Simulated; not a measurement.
Base system: Cs in the bcc (W type) structure (space group Im-3m, No. 229; a = 6.275 Å).

The other end (x = 1) is Li in the bcc (W type) structure (space group Im-3m, No. 229): 21.03 Å³/atom, gap zero.

All numbers come from Kohn–Sham DFT with the r2SCAN functional, run with PAW and 500 eV plane waves, scalar-relativistic without spin-orbit coupling.

Base values:

```
Quantity             Value
---------------  ---------
Volume per atom  123.55 Å³
```

Perturbation: a fraction x = 0.5 of the Cs sites is given to Li, ordered in a cell of 4 atoms (starting symmetry P4/nmm) and fully relaxed.

Starting cell:

```yaml
crystal:
  lattice:
    - [0.00000, -5.24851, 0.00000]
    - [0.00000, 0.00000, -5.24851]
    - [10.49701, 0.00000, 0.00000]
  atoms:
    - { symbol: Cs, position: [0.00000, 0.00000, 0.00000] }
    - { symbol: Cs, position: [0.50000, 0.50000, 0.75000] }
    - { symbol: Li, position: [0.00000, 0.00000, 0.50000] }
    - { symbol: Li, position: [0.50000, 0.50000, 0.25000] }
```

What happens to the mixing energy and volume per atom?

The mixing energy comes out as +0.15 eV/atom (to 0.01 eV only: unlike meshes or grids); the volume per atom shrinks by 61.997 Å³, from 123.55 Å³ to 61.56 Å³.

These are small ordered cells, not random alloys; other orderings at the same x differ. Whether these cells are dynamically stable was not tested. The final runs are not spin-polarised. Under x(Li) = 0.5, 4 atoms, P4/nmm the cell changed shape so far that it is another structure.
